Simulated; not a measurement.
Functionals compared on NH3 on the 1x1 (0001) surface of hexagonal WC (cut with top plane W), one in a 2x2 cell, started at the site 'top W', in the program (plane waves, PAW). The structure was relaxed with PBE; the other rows are single points on it, each with its references at the same level. Cutoff 420 eV (500 eV for r2SCAN).

Model: 32 atoms with the adsorbate, the slab 8.4 Å thick at the start (thin: gaps and levels are the slab's own), 6x6x1 mesh, Fermi-Dirac 0.1 eV, dipole correction, 12 atoms held, the rest relaxed; held to the start's symmetry, so lower structures may exist; no spin, no spin-orbit, no U, no dispersion correction. At the end it is bonded to W. In PBE it is, or lies within 0.03 eV of, the lowest of the starts that converged. These notes are the PBE run's. Adsorption energies are against NH3(g). A negative adsorption energy means that the adsorbate is more stable on the surface than in its reference.

```csv
functional,adsorption energy (eV),work function of the top face (eV),change of the work function (eV),rough cost of the single point
PBE,-0.92,2.72,-2.18,–
RPBE,-0.64,2.63,-2.15,around 100 core-seconds (rough)
r2SCAN,___,___,___,about 3 core-minutes (a rough figure)
```

Q: What belongs in the gaps?

A: 
- r2SCAN, adsorption energy (eV): -1.02
- r2SCAN, work function of the top face (eV): 2.74
- r2SCAN, change of the work function (eV): -2.32

The program is a first-principles code.
